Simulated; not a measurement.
**Cu on the 1x1 (100) surface of monoclinic ZrO2 (cut with top plane 2 O), one in a 1x1 cell, started at the site 'top O'**

Host crystal: monoclinic ZrO2, with a band gap (PBE, scalar-relativistic without spin-orbit coupling).

Method: PBE (plane waves to 420 eV, PAW).

Slab: 25 atoms, 9.4 Å thick at the start under the adsorbate (thin: gaps and levels are the slab's own); k 4x4x1, smearing 0.01 eV, dipole-corrected; 12 atoms held, the rest relaxed; no symmetry held; spin-polarised, ending with about 1.0 μB a cell; orders that need a larger cell were not tried, no spin-orbit, no U, no dispersion correction. At the end it is bonded to 2 O + 4 Zr. In PBE it is, or lies within 0.03 eV of, the lowest of the starts that converged.

```yaml
adsorption energy against an atom of fcc Cu: 2.13 eV
gap_of_the_slab_on_its_k_mesh: 0.33 eV
highest_filled_level_below_the_top_vacuum_level: 4.83 eV
change_of_the_step_from_the_bottom_to_the_top_vacuum_level_against_the_clean_slab: -0.17 eV
energy_released_by_relaxation: 0.89 eV
height of the binding atom over the mean of the host atoms within 0.3 Å of the top one: 0.454 Å
magnetic_moment_of_the_cell: 1.00 μB
nearest_host_atoms_of_the_binding_atom: O at 2.00 Å, O at 2.16 Å, O at 2.93 Å
largest_move_of_a_host_atom: 0.37 Å
caution: the clean host was not checked against rearrangement in a larger or rattled cell
note: in the relaxation the adsorbate left its starting site by 2.5 Å
cost: about 60 core-minutes (a rough figure)
```

A negative adsorption energy means that the adsorbate is more stable on the surface than in its reference.
